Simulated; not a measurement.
Band offset of CdS/MgSe (11-20) on CdS by the potential line-up, from a (11-20) superlattice of 7 layers of CdS and 7 of MgSe (both in the wurtzite type), in-plane lattice that of CdS; the cell holds Cd14S14Mg14Se14 (MgSe held in this type, which need not be the stable form). Offsets are the edge of MgSe less that of CdS.

Levels used, each named beside its values: PBE (plane waves to 420 eV, PAW); HSE06 (plane waves to 420 eV, PAW). Geometries and values that name no level are of the first. Spin–orbit coupling is left out; PBE gaps are too small against experiment. Its k-point mesh 4×4×1, Fermi–Dirac width 0.01 eV. HSE06 ran on meshes of its own (3×3×1, 3×3×5); its edges and gaps are taken over the mesh and over extra points off it, mostly where PBE has its edges.

```json
[
 {"quantity (eV)": "valence edge over the bulk's mean potential (HSE06)", "CdS": "0.252", "MgSe": "-0.269"},
 {"quantity (eV)": "conduction edge over the same (HSE06)", "CdS": "2.374", "MgSe": "3.277"}
]
```

In the superlattice the mean electrostatic potential energy in MgSe lies +0.312 eV against that in CdS (PBE).

Work out the offsets and the type of alignment.

Valence: -0.269 − (0.252) + (+0.312) = -0.209 eV. Conduction: 3.277 − (2.374) + (+0.312) = +1.215 eV. The junction is type I (straddling).
